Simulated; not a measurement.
Data:

```xyz
2
Lattice="0.0120 2.3641 2.3830 2.4034 -0.0134 2.4084 2.4072 2.3933 -0.0173" Properties=species:S:1:pos:R:3 pbc="T T T"
O      0.0000     0.0000     0.0000
Ca     2.4113     2.3720     2.3871
```

No spin polarisation.

All numbers come from r2SCAN, spin-orbit coupling left out. Settings: 12×12×12 k-points, 0.05 eV Fermi–Dirac smearing.

Problem. Predict the gap character, electron mass and stress.

Solution. 
- Gap character = indirect, Γ → T
- Electron mass = 1.4 mₑ along k, 0.44 mₑ across (at T, which is the X point of unstrained rock salt)
- Stress (xx, yy, zz, yz, xz, xy; compression positive) = (-0.07, 0.98, -0.40, 1.41, -0.24, -0.52) GPa

The cells carry an imposed strain or load. Masses are band curvatures over ±0.01 Å⁻¹ around the edge. Along k means along the line from Γ to the band edge. Stability against distortions was not tested. The cell was made from CaO in the rock salt structure (space group Fm-3m, No. 225) by this change: strain tensor (xx, yy, zz, yz, xz, xy) = (+0.08, −0.50, +0.29, −0.89, +0.17, +0.33) %.
